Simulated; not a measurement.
CdTe (zinc blende), cell Cd32Te32, begun in the crystal structure [in the run: it stayed crystalline; mean temperature 511 K (target 490 K)]; MD at a mean temperature of 511 K and a mean pressure of 0.0 GPa, 4.3 ps sampled (in preparation the cell's shape was held), k-points: Γ only, no spin polarisation or spin-orbit coupling.

Prepared at the same level. On the run's last frame a denser k-mesh moved the forces by 0.013 eV/Å rms, the static pressure by -0.15 GPa and the free energy by -31 meV/atom, which is about how far such values are converged. Warnings of the run: datasets by core, stress scf threshold loose, symmetry auto disabled.

Task: Estimate the first peak of g(Cd-Te); Te-Cd-Te angle; coordination of Cd (bonds up to Cd-Te 3.98 Å); density; coordination of Te (bonds up to Cd-Te 3.98 Å) that PBE, large-core Te run with an electronic-structure code returns for this input.

Result: 
| Quantity | Result |
|---|---|
| first peak of g(Cd-Te) | 2.86 Å, height 8.8 |
| Te-Cd-Te angle | mean 109°, spread 8°, most frequent near 110° |
| coordination of Cd (bonds up to Cd-Te 3.98 Å) | 4.00 (4-fold 100 %) |
| density | 5.40 g/cm³ |
| coordination of Te (bonds up to Cd-Te 3.98 Å) | 4.00 (4-fold 100 %) |
